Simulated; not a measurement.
The reference is LiF in the rock salt structure (space group Fm-3m, No. 225; a = 4.0079 Å). Axes: x, y, z lie along the cube axes.

The values are results of PBEsol, without spin-orbit coupling, not measurements.

Strains are applied to the cell and any free atomic positions relax; under biaxial strain the out-of-plane vector relaxes too.

One change was made to it. Results:

```json
[
 {"quantity": "band gap", "base": "9.05 eV", "after": "9.15 eV"},
 {"quantity": "gap character", "base": "direct at Γ", "after": "direct at Γ"},
 {"quantity": "electron mass", "base": "0.88 mₑ (at Γ)", "after": "0.89 mₑ (at Γ)"}
]
```

Q: What was done to the base?
A. biaxial strain +2.08 %, plane normal [111], relaxed out of plane
B. biaxial strain −0.83 %, plane normal [111], relaxed out of plane
C. biaxial strain −0.42 %, plane normal [111], relaxed out of plane

A: B, biaxial strain −0.83 %, plane normal [111], relaxed out of plane. For comparison, the band gap in the other runs: biaxial strain +2.08 %, plane normal [111], relaxed out of plane gives 8.66 eV; biaxial strain −0.42 %, plane normal [111], relaxed out of plane gives 9.10 eV.

Masses are band curvatures over ±0.01 Å⁻¹ around the edge. No phonon test of stability was made. k-point labels follow each cell's own Brillouin zone.
